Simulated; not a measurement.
Take Mg2Si (space group Fm-3m, No. 225) as the base.

```yaml
crystal:
  lattice:
    - [0.00000, 3.16984, 3.16984]
    - [3.16984, 0.00000, 3.16984]
    - [3.16984, 3.16984, 0.00000]
  atoms:
    - { symbol: Si, position: [0.00000, 0.00000, 0.00000] }
    - { symbol: Mg, position: [0.25000, 0.25000, 0.25000] }
    - { symbol: Mg, position: [0.75000, 0.75000, 0.75000] }
```

Level of theory: r2SCAN, no spin-orbit coupling, earlier PAW set.

Before the change:

| Property | Value |
|---|---|
| Volume per atom | 21.23 Å³ |
| Electron mass | 0.56 mₑ along k, 0.19 mₑ across (at X) |
| Gap character | indirect, Γ → X |

Perturbation: hydrostatic tension (pressure −1 GPa).

**Question.** What happens to the volume per atom, electron mass and gap character?

**Answer.** The volume per atom goes up by 0.39 Å³, from 21.23 Å³ to 21.62 Å³; the electron mass remains 0.56 mₑ along k, 0.19 mₑ across (at X); the gap character remains indirect, Γ → X.

Load acts through the strain it causes; cell and atoms are relaxed under it. Masses are band curvatures over ±0.01 Å⁻¹ around the edge. Along k means along the line from Γ to the band edge. Whether these cells are dynamically stable was not tested.
